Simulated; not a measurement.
## BeS, response to strain

The parent structure is BeS in the zinc blende structure (space group F-43m, No. 216).

```
CELL_PARAMETERS angstrom
      0.00000     2.43799     2.43799
      2.43799     0.00000     2.43799
      2.43799     2.43799     0.00000
ATOMIC_POSITIONS crystal
  S  0.75000 0.75000 0.75000
  Be 0.00000 0.00000 0.00000
```

Cartesian axes are those of the cell as printed.

Strains are applied to the cell and any free atomic positions relax; under biaxial strain the out-of-plane vector relaxes too; under stress the whole cell relaxes.

Level of theory: PBE, spin-orbit coupling left out.

Notes on the quantities. energy relative to the base: free energy F; pressure: mean of the normal stresses, compression positive.

| change | energy relative to the base | pressure | band gap |
|---|---|---|---|
| base | 0 meV/atom | 0.01 GPa | 3.15 eV |
| biaxial strain +1.03 %, plane normal [001], relaxed out of plane | +1.6 meV/atom | -1.13 GPa | 3.02 eV |
| biaxial strain +0.65 %, plane normal [111], relaxed out of plane | +0.8 meV/atom | -0.95 GPa | 3.13 eV |
| biaxial strain +4.83 %, plane normal [111], relaxed out of plane | +43 meV/atom | -5.97 GPa | 3.04 eV |
| isotropic strain −2.31 % | +22 meV/atom | 7.45 GPa | 2.98 eV |
| isotropic strain +2.97 % | +31 meV/atom | -6.90 GPa | 3.32 eV |
| uniaxial strain ε_yy = −5.32 % | [?] | [?] | [?] |
| tensor shear ε_xz = +0.36 % | +0.2 meV/atom | 0.01 GPa | 3.12 eV |
| uniaxial stress, 3 GPa compression along z | +3.5 meV/atom | – | 2.85 eV |
| uniaxial stress, 0.5 GPa compression along z | +0.1 meV/atom | – | 3.10 eV |

**Question.** Complete the table.

**Answer.** 
- uniaxial strain ε_yy = −5.32 %, energy relative to the base: +21 meV/atom
- uniaxial strain ε_yy = −5.32 %, pressure: 5.59 GPa
- uniaxial strain ε_yy = −5.32 %, band gap: 2.56 eV

Beyond what the load breaks, stability against distortions was not tested.
